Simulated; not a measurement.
Cost and result by functional for the adsorption energy of N on the 1x1 (111) surface of fcc Ag, one in a 2x2 cell, started at the site 'bridge Ag-Ag (span 2.9 Å)', in the program (plane waves, PAW). Single points on the PBE structure, on one kind of machine; costs are rough ratios of the slab run's core time (references not counted) to the cheapest single point. r2SCAN's cost holds its higher cutoff (500 against 420 eV). Differences are taken against r2SCAN for comparison alone: no measured value is at hand, so the table doesn't rank accuracy.

Model: 17-atom slab, 7.1 Å thick at the start under the adsorbate (thin: gaps and levels are the slab's own), 6x6x1 mesh, Fermi-Dirac 0.1 eV, dipole correction, 8 atoms held, the rest relaxed; held to the start's symmetry, so lower structures may exist; spin-polarised, no spin-orbit, no U, no dispersion correction. The starting moment vanished. At the end it is bonded to 3 Ag. In PBE it is, or lies within 0.03 eV of, the lowest of the starts that converged. These notes are the PBE run's. r2SCAN: The program's check for a lower electronic state was not made. Adsorption energies are against ½ N2(g). A negative adsorption energy means that the adsorbate is more stable on the surface than in its reference.

```tsv
functional	relative cost	adsorption energy (eV)	less r2SCAN (eV)
RPBE	1	3.30	0.28
r2SCAN	4	3.01	0.00
PBE (the relaxed run's value)	–	3.03	0.02
```

The values span 0.28 eV, while the single points' costs differ by a factor of roughly 4. Differences are of unrounded values.

The program is an electronic-structure code.
